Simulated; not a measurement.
## GaN: carrier doping

Base system: GaN in the zinc blende structure (space group F-43m, No. 216).

```
GaN
1.0
    0.00000     2.24914     2.24914
    2.24914     0.00000     2.24914
    2.24914     2.24914     0.00000
N Ga
1 1
Direct
  0.75000   0.75000   0.75000
  0.00000   0.00000   0.00000
```

Carriers are added at fixed cell with a uniform background; the Fermi–Dirac width is that of 300 K.

Computed with PBEsol, no spin-orbit coupling, earlier PAW set.

Notes on the quantities. Fermi level from band edge: Fermi level relative to the doped band's edge (positive inside the band; to 0.05 eV).

```json
[
 {"case": "undoped", "Fermi level from band edge": "–", "gap between the host's bands": "1.70 eV"},
 {"case": "electrons 5.0×10^20 cm⁻³", "Fermi level from band edge": "+0.90 eV", "gap between the host's bands": "1.70 eV"},
 {"case": "electrons 7.0×10^20 cm⁻³", "Fermi level from band edge": "+1.10 eV", "gap between the host's bands": "1.69 eV"},
 {"case": "electrons 1.0×10^21 cm⁻³", "Fermi level from band edge": "+1.25 eV", "gap between the host's bands": "1.69 eV"},
 {"case": "electrons 2.0×10^22 cm⁻³", "Fermi level from band edge": "+2.85 eV", "gap between the host's bands": "1.53 eV"},
 {"case": "holes 5.0×10^20 cm⁻³", "Fermi level from band edge": "+0.05 eV", "gap between the host's bands": "1.72 eV"},
 {"case": "holes 7.0×10^20 cm⁻³", "Fermi level from band edge": "+0.10 eV", "gap between the host's bands": "1.72 eV"},
 {"case": "holes 1.0×10^21 cm⁻³", "Fermi level from band edge": "+0.10 eV", "gap between the host's bands": "1.73 eV"},
 {"case": "holes 2.0×10^22 cm⁻³", "Fermi level from band edge": "+0.75 eV", "gap between the host's bands": "2.16 eV"}
]
```

Charged cell with a jellium background: band edges are those of the host's band count, energies are not comparable with the neutral cell, and many-body gap narrowing is missing. No phonon test of stability was made. This is not the structure that GaN has at room temperature and ambient pressure.
